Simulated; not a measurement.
# How far PBE-D3(BJ) and r2SCAN+rVV10 part for MoTe2, one layer a cell, next layer not shifted, start P-6m2

Consider MoTe$_{2}$ in the 2H-MoS2 type structure (space group P6_3/mmc, No. 194; a = 3.497 Å, c = 13.697 Å; layered, stacked along the Cartesian z axis).

(Cell as relaxed with PBE-D3(BJ).)

Levels (PAW, earlier PAW set): PBE-D3(BJ) (420 eV, no spin-orbit coupling); r2SCAN+rVV10 (500 eV, scalar-relativistic without spin-orbit coupling).

Each level relaxes its own structure.

```csv
base,PBE-D3(BJ),r2SCAN+rVV10
volume per atom,24.17 Å³,25.68 Å³
lattice parameter a,3.497 Å,3.542 Å
band gap,0.60 eV,0.87 eV
```

Modification: the layers are restacked (one layer a cell, next layer not shifted, start P-6m2; a/√3 is a third of the long diagonal of a hexagonal layer's cell, and shifts in brackets are in units of the in-plane vectors) and relaxed.

```json
[
 {"quantity": "band gap", "PBE-D3(BJ)": "0.88 eV", "r2SCAN+rVV10": "…"},
 {"quantity": "volume per atom", "PBE-D3(BJ)": "26.90 Å³", "r2SCAN+rVV10": "…"},
 {"quantity": "energy relative to the base (σ→0)", "PBE-D3(BJ)": "+54 meV/atom", "r2SCAN+rVV10": "…"},
 {"quantity": "shift of the gap caused by the change", "PBE-D3(BJ)": "+0.27 eV", "r2SCAN+rVV10": "…"}
]
```

Question: What does r2SCAN+rVV10 give?

Answer: 
- band gap, r2SCAN+rVV10: 1.10 eV
- volume per atom, r2SCAN+rVV10: 28.29 Å³
- energy relative to the base (σ→0), r2SCAN+rVV10: +34 meV/atom
- shift of the gap caused by the change, r2SCAN+rVV10: +0.23 eV

PBE-D3(BJ)'s band gap lies 0.22 eV below r2SCAN+rVV10's; PBE-D3(BJ)'s volume per atom lies 1.39 Å³ below r2SCAN+rVV10's (4.9 %); PBE-D3(BJ)'s energy relative to the base lies 20 meV/atom above r2SCAN+rVV10's; PBE-D3(BJ)'s shift of the gap caused by the change lies 0.04 eV above r2SCAN+rVV10's. Neither level is exact; r2SCAN+rVV10 is the comparison here, not a measurement.

Spin-orbit coupling, missing from the scalar runs, can matter with Te. No phonon test of stability was made. The program warned that a D3 coordination switch lies within reach, so dispersion energies are less smooth here.
